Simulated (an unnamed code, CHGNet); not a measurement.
**GaSe (P-6m2, No. 187): properties by level of theory**

```csv
level (code),lattice parameter a (Å),c axis length (Å)
CHGNet-r²SCAN,3.780,15.970
LDA (unnamed code),3.714,15.639
PBE (unnamed code),3.815,18.146
PBEsol (unnamed code),3.747,16.337
```

Caveats: PBE's cell is over a tenth larger than the published one, mostly along c: GaSe is layered, and PBE without a dispersion correction misses most of the van der Waals attraction between the layers. The unnamed code's density-functional and Hartree–Fock values are scalar-relativistic unless marked +SOC, with PAW data made under PBE.

Computed values are for the static lattice.

The unnamed code is a program for electronic structure.
